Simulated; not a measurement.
Relaxation of the outer planes of the (310) surface of fcc Ag in its 1x1 cell, outermost plane spacing 0.66 Å in the ideal cut.

These are PBE (plane waves to 420 eV, PAW) values and carry that method's errors.

Slab: 17 atoms, 10.5 Å thick at the start (thin: gaps and levels are the slab's own); k 9x6x1, smearing 0.1 eV, dipole-corrected; all atoms relaxed; held to the start's symmetry, so lower structures may exist; no spin, no spin-orbit, no U.

```json
[
 {"plane": "1", "atoms": "Ag", "bulk spacing to the next (Å)": "0.656", "relaxed spacing (Å)": "0.580", "change (%)": "-11.5", "rumpling (Å)": "0.00"},
 {"plane": "2", "atoms": "Ag", "bulk spacing to the next (Å)": "0.656", "relaxed spacing (Å)": "0.561", "change (%)": "-14.5", "rumpling (Å)": "0.00"}
]
```
